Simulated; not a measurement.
# GeTe (Fm-3m, No. 225, 2 atoms in the cell; start COD 1539475)

The numbers are results of r²SCAN+rVV10 (PAW), not measurements.

Settings: plane-wave cutoff 560 eV, 10×10×10 k mesh, Fermi–Dirac smearing 0.01 eV, scalar-relativistic PAW data made under PBE.

Cell (relaxed at this level):

Space group Fm-3m (No. 225); a = b = c = 5.9418 Å, α = β = γ = 90.00°

```tsv
atom	site	symmetry	x	y	z
Ge	4a	m-3m	0.0000	0.0000	0.0000
Te	4b	m-3m	0.5000	0.5000	0.5000
```
(The calculation used a cell of 2 atoms; values per cell refer to that cell.)

```yaml
band_gap: 0.12 eV
direct gap at Γ: 5.78 eV
```

Note: the relaxation could not lower the start's symmetry, so a distorted cell can lie lower.

Spin–orbit coupling is not included; it can close the smallest gap of 0.12 eV.

Computing time: roughly 60 core-seconds.
